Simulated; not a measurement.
InSe: Sb on a In site, symmetric start

The parent structure is a 24-atom supercell of InSe in the beta-GaS type structure (space group P6_3/mmc, No. 194; a = 3.953 Å, c = 16.309 Å; layered, stacked along the Cartesian z axis) at its relaxed geometry.

The change: one In atom is replaced by Sb, atoms relaxed at fixed cell.

All numbers come from PBEsol-D3(BJ)/PAW, no spin-orbit coupling. k-mesh 4×4×4 (Γ-centred); smearing 0.01 eV (Fermi–Dirac).

Pressure: 0.5 GPa (base 0.0 GPa)
Gap of the supercell: 0.61 eV (base 0.44 eV)
Total moment of the cell: 0.0 μB
Largest displacement of a host atom from its site in the perfect cell: 0.35 Å
Shift of the substituted atom off its lattice site: 0.57 Å

The cell is small, so the values are those of an ordered compound at a high defect concentration; dilute-limit values will differ. The defect started on the symmetric site and kept its symmetry, so it may sit on a saddle. With Sb present, leaving out spin-orbit coupling can change the band edges. Seeded moments were not kept for Sb on a In site. The defect cell is spin-polarised and ends with 0.0 μB.
